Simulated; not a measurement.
A user runs the unnamed code on SrLaCo2O6 (Fm-3m, 10 atoms in the cell) and asks whether the run is sound. The aim is a self-consistent single point with DFT, LDA (PW92), plane waves, default PAW files made with PBE.

The input file:

Unnamed-code input:
```yaml
# SrLa(CoO3)2
crystal:
  lattice:
    - [0.000000, 3.840968, 3.840968]
    - [3.840968, 0.000000, 3.840968]
    - [3.840968, 3.840968, 0.000000]
  atoms:
    - { symbol: Sr, position_ang: [0.000000, 0.000000, 0.000000] }
    - { symbol: La, position_ang: [3.840968, 3.840968, 3.840968] }
    - { symbol: Co, position_ang: [1.920484, 1.920484, 1.920484], spin: 3.0 }
    - { symbol: Co, position_ang: [5.761452, 5.761452, 5.761452], spin: 3.0 }
    - { symbol: O, position_ang: [1.920484, 1.920484, 0.000000] }
    - { symbol: O, position_ang: [1.920484, 1.920484, 3.840968] }
    - { symbol: O, position_ang: [0.000000, 1.920484, 1.920484] }
    - { symbol: O, position_ang: [3.840968, 1.920484, 1.920484] }
    - { symbol: O, position_ang: [1.920484, 0.000000, 1.920484] }
    - { symbol: O, position_ang: [1.920484, 3.840968, 1.920484] }
basis:
  ecutrho_ratio: 1
kpoints:
  mp_grid: { grid: [5, 5, 5] }
hamiltonian:
  xc: lda
  pseudopotentials: { kind: paw }
magnetization:
  spin_polarized: true
scf:
  occupations: { method: cold, width: 0.0147 Ry }
output:
  forces: true
  eigenvalues: true
  stress: true
```

The program printed (abridged):

```
WARN basis.ecutwfc = 420 eV, the default
   [... lines left out ...]
k-points: 10 of 125
PAW frozen core: Sr, regenerated for the run's functional, and the local potential with it
PAW frozen core: La, regenerated for the run's functional, and the local potential with it
PAW frozen core: Co, regenerated for the run's functional, and the local potential with it
PAW frozen core: O, regenerated for the run's functional, and the local potential with it
Initial density: superposition of atomic densities (chi_scale 0.1, normalization cell, long waves kept (reshape's long-wave potential 0.00 eV rms))
Starting moments: Σ|m| = 6 μB on 2 of 10 sites
Initial wavefunctions: pseudopotential atomic-orbital guess
Eigensolver: davidson
Functional: x = slater, c = lda
SCF iter   1: F=—  HF=-22986.092630 eV  |F-HF|=—  |Δ(HF+E_count)|=         —  Δρ=7.80e-2 (↑6.46e-2 ↓7.80e-2)  dr2=5.84e0  dr2_m=3.72e0  M=3.848 μB ∫|m|=5.060 μB  β_m=0.30  ethr=3.10e-3  ⟨swp⟩=7.2  Hψ=4493  notcnv=0
Mixer restart at iter 1: flushing history
all-band conjugate gradients solve this SCF's bands
preconditioner: auto → Kerker (q_TF=auto, 2.630 Å⁻¹)
   [... lines left out ...]
SCF iter  17: F=—  HF=-22985.900810 eV  |F-HF|=—  |Δ(HF+E_count)|=   2.25e-8  S|Δr|=    0.00e0  Δρ=8.19e-6 (↑6.05e-6 ↓8.19e-6)  dr2=1.73e-7  dr2_m=1.53e-9  M=3.841 μB ∫|m|=4.899 μB  β_m=0.94  ethr=1.10e-10  ⟨swp⟩=11.2  Hψ=4798  notcnv=0
SCF iter  18: F=-22985.900810 eV  HF=-22985.900810 eV  |F-HF|=1.43e-8  |Δ(HF+E_count)|=   1.82e-8  S|Δr|=    0.00e0  Δρ=2.15e-6 (↑2.15e-6 ↓1.94e-6)  dr2=1.39e-8  dr2_m=3.27e-11  M=3.841 μB ∫|m|=4.899 μB  ethr=1.10e-10  ⟨swp⟩=2.0  Hψ=3305  notcnv=0
SCF 1 converged in 18 iterations: F = -22985.900810 eV  dr2 = 1.39e-8
Stability not checked (fill_not_monotonic)
Magnetization: 3.8413 μB (47.4207 up, 43.5793 down)
Absolute magnetization: 4.9016 μB (∫|ρ↑−ρ↓|, with the PAW one-centre terms)
Spin contamination: 0.0462 ħ² per cell (⟨S²⟩ above its minimum at these occupations)
Per-site moments (μB) at R_I (Å): [(0.010200498433828847, 1.1203394891372191), (0.010927400935228643, 1.1203394891372191), (1.461344125368022, 0.79219965), (1.4613441253680217, 0.79219965), (0.0976261811745859, 0.79219965), (0.09762618117458587, [...]
   [... lines left out ...]
Free energy (F): -22985.900810 eV
Fermi energy:    11.665893 eV
   [... lines left out ...]
  P = ⅓ Tr σ = -10.4052 GPa (-104.052 kbar)
  The stress holds the Pulay correction, which leaves out the density cutoff's part. Without it, at fixed plane waves, as pw.x and ABINIT print it …
   [... lines left out ...]
```

Q: Is anything amiss in this input, and did it matter?

A: The run is not sound. The fault is a density cutoff or grid that is too coarse. The density and potential grid has to resolve products of orbitals and any augmentation charge. To fix it, restore the density cutoff. The run converged in 18 iterations without an error; against the sound input the free energy goes down by 271 meV/atom, the pressure goes from -15.23 to -10.41 GPa and the size of the net moment hardly changes (0.39 to 0.38 μB/atom). The full log also holds (shortened here): “WARN basis.ecutrho_ratio = 1 (ecutrho = 420 eV) is below the records' recommended cutoff”. At a fixed set of plane waves, without the program's Pulay estimate, the pressure is -11.66 GPa against -16.17 GPa.

An input that runs soundly differs in these lines (not the only fix; some lines may just follow from the change or write a value another way):
```diff
-basis:
-  ecutrho_ratio: 1
```

With that input, the run converged in 16 iterations: free energy E − TS (on the zero of these files) -22983.1871 eV; Fermi level (on the code's own zero) 11.71 eV; pressure -15.23 GPa; size of the cell's spin moment 3.85 μB (DFT, LDA (PW92), plane waves, default PAW files made with PBE).

On the sound input: the starting cell comes from a database of computed structures (which also holds hypothetical and non-ambient phases and stackings), without a prior relaxation at this level. Its lattice was rescaled by a random factor within 2.5 % of one. The magnetic order is the one reached from the typed start; others were not searched systematically. With a pressure of about -15 GPa the cell is away from its equilibrium volume at this level. The unnamed code's pressure includes its estimate of the finite-basis (Pulay) stress. Without the estimate this run gives -16.17 GPa.
